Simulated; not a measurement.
Base system: ScAl3 in the Cu3Au type structure (space group Pm-3m, No. 221; a = 4.033 Å; relaxed with 0.1 eV smearing). Axes: x, y, z lie along the cube axes.

Calculations: LDA (PAW, no spin-orbit coupling).

Before the change:

The shortest interatomic distance is 5.389 bohr.

It is then changed as follows: biaxial strain −0.50 %, plane normal [111], relaxed out of plane (Cartesian); in-plane vectors clamped, the third vector and the atoms free.

### Question
What happens to the energy relative to the base and shortest interatomic distance?

### Answer
The energy grows by 0.6 meV/atom; the shortest interatomic distance decreases by 0.027 bohr, from 5.389 bohr to 5.362 bohr.

No phonon test of stability was made. All final runs are without spin polarisation.
